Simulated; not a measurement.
Starting structure for a constructed model of the (111) surface of fcc Rh, (√3x√3)R30° layer of Te, one a cell, in the other hollow (bottom of the slab: a bare face, its two planes held).

```
CELL_PARAMETERS angstrom
      4.06233     2.34539     0.00000
     -4.06233     2.34539     0.00000
      0.00000     0.00000    30.00000
ATOMIC_POSITIONS crystal
  Rh 0.00000 0.66667 0.27463
  Rh 0.33333 0.33333 0.27463
  Rh 0.66667 0.00000 0.27463
  Rh 0.00000 0.33333 0.34834
  Rh 0.33333 0.00000 0.34834
  Rh 0.66667 0.66667 0.34834
  Rh 0.00000 0.00000 0.42204
  Rh 0.33333 0.66667 0.42204
  Rh 0.66667 0.33333 0.42204
  Rh 0.00000 0.66667 0.49575
  Rh 0.33333 0.33333 0.49575
  Rh 0.66667 0.00000 0.49575
  Rh 0.00000 0.33333 0.56946
  Rh 0.33333 0.00000 0.56946
  Rh 0.66667 0.66667 0.56946
  Rh 0.00000 0.00000 0.64317
  Rh 0.33333 0.66667 0.64317
  Rh 0.66667 0.33333 0.64317
  Te 0.00000 0.33333 0.72537
```

These are PBE (plane waves to 420 eV, PAW) values and carry that method's errors.

Set-up: 19 atoms, 13.5 Å thick at the start; mesh 9x9x1; 0.1 eV smearing; dipole correction on; 6 atoms held, the rest relaxed; held to the start's symmetry, so lower structures may exist; no spin, no spin-orbit, no U. Held atoms (counted from 1): 1, 2, 3, 4, 5, 6.

Which atoms move most when this structure relaxes, how far, and what energy is gained?

the energy falls by 0.77 eV. In PBE it lies 0.02 eV a 1x1 cell over the lowest computed structure of the same composition ((√3x√3)R30° layer of Te, one a cell, on the site that continues the host's stacking). Moves over a fifth of the largest (Å, atoms counted from 1):

```tsv
atom	Δx	Δy	Δz
Te19	0.00	0.00	-0.45
```

Path of the relaxation:

| step | E − E_final (eV) | largest force component (eV/Å) |
|---|---|---|
| 1 | 0.773 | 2.851 |
| 2 | 0.222 | 1.864 |
| 3 | 0.031 | 0.405 |
| 4 | 0.006 | 0.111 |
| 5 | 0.000 | 0.027 |
| 6 | 0.000 | 0.001 |
